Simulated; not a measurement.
Consider a 24-atom supercell of InP in the zinc blende structure (space group F-43m, No. 216; a = 5.878 Å) at its relaxed geometry.

Computed with PBEsol, no spin-orbit coupling.

One neutral defect a cell, atoms relaxed at fixed cell.

One change was made to it. Results:

The largest displacement of a host atom from its site in the perfect cell amounts to 0.25 Å; the gap of the supercell goes from 0.57 eV to zero; the total moment of the cell amounts to 1.2 μB; the pressure goes from zero to -1.8 GPa.

### Question
Which of these changes matches the shifts?
(A) In on a P site (antisite)
(B) Li interstitial (started 2.55 Å from the nearest host atom)
(C) N on a P site, symmetric start
(D) In vacancy

### Answer
D, In vacancy. For comparison, the total moment of the cell in the other runs: Li interstitial (started 2.55 Å from the nearest host atom) gives 0.0 μB; In on a P site (antisite) gives 0.4 μB; N on a P site, symmetric start gives 0.0 μB.

Perfect InP is non-magnetic, so the moment comes from the defect; it is the one reached from the starting moments, and another spin state may lie lower. In so small a cell the defect repeats every 8 to 10 Å: this is an ordered compound, not a dilute defect. The mesh was chosen for an insulator and is coarse for the gapless case. Defects with a symmetric start kept the site's symmetry and may sit on a saddle; the others started slightly shaken. Seeded moments were not kept for Li interstitial (started 2.55 Å from the nearest host atom) and N on a P site.
